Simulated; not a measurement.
**BaF2 (Pnma, No. 62, 12 atoms in the cell; start mp-555585; a measured phase of this formula has another space group)**

Computed with r²SCAN+SOC (PAW).

Numerical settings: plane-wave cutoff 560 eV, 4×8×4 k mesh (along the axes of the cell as run), Fermi–Dirac smearing 0.01 eV, PAW data made under PBE.

Cell (relaxed with PBEsol):

```cif
data_Ba4F8
_chemical_formula_sum 'Ba4 F8'
_space_group_name_H-M_alt 'Pnma'
_space_group_IT_number 62
_space_group_name_Hall '-P 2ac 2n'
_cell_length_a 6.64430
_cell_length_b 4.01257
_cell_length_c 7.85785
_cell_angle_alpha 90.000
_cell_angle_beta 90.000
_cell_angle_gamma 90.000
loop_
_atom_site_label
_atom_site_type_symbol
_atom_site_symmetry_multiplicity
_atom_site_Wyckoff_symbol
_atom_site_fract_x
_atom_site_fract_y
_atom_site_fract_z
_atom_site_occupancy
Ba1 Ba 4 c 0.24981 0.75000 0.11449 1
F1 F 4 c 0.02780 0.25000 0.33298 1
F2 F 4 c 0.14120 0.25000 0.92969 1
```

```
Property                       Result
--------  ---------------------------
band gap  7.80 eV (on the SCF k mesh)
```

Note: cell and atoms aren't relaxed at this level (largest force component 0.08 eV/Å, pressure 1.9 GPa).

A start named mp-… is a Materials Project structure, which need not be a measured phase.
